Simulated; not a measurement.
Given:

```
CELL_PARAMETERS angstrom
     -0.02753     3.23977     3.23977
      3.23977    -0.02753     3.23977
      3.23977     3.23977    -0.02753
ATOMIC_POSITIONS crystal
  Cd 0.99915 0.99915 0.99915
  Te 0.25085 0.25085 0.25085
```

The numbers are results of r2SCAN with spin-orbit coupling, rigid bands (plane waves, PAW), not measurements. Condition of this run: biaxial stress in (111) of -0.5 GPa (compression positive) (the target of the relaxation). Cell: cell and atoms relaxed with PBEsol, then loaded as said.

Question: Predict the electron conductivity mass (n e² τ/σ) at 300 K, by direction if it differs.

Answer: 0.098 mₑ.

Question: What conductivity effective mass do dilute holes have at 300 K?

Answer: 0.50 mₑ from the conductivity averaged over directions. The stress makes it strongly anisotropic: holes are lighter along [111] than in the plane across it.

Question: And the band gap?

Answer: 0.95 eV at this level; semilocal functionals usually fall short of the measured gap.

Rigid bands, one relaxation time for all states, no polarons. Geometry: cell and atoms relaxed with PBEsol.
